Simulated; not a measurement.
Base system: Rh in the fcc (Cu type) structure (space group Fm-3m, No. 225; a = 3.8322 Å; relaxed with 0.1 eV smearing). Axes: x, y, z lie along the cube axes.

All numbers come from PBE (PAW; 420 eV plane waves; scalar-relativistic without spin-orbit coupling), earlier PAW set.

It is then changed as follows: uniaxial stress, 8 GPa compression along z, with the cell and atoms free to relax against it.

Predict the new energy relative to the base.

The energy rises by 9.4 meV/atom.

Estimate the effect on the strain response.

The strain response (xx, yy, zz) is (+0.88, +0.88, −2.66) %.

Stability under load was not tested beyond the relaxation. The final runs are not spin-polarised.
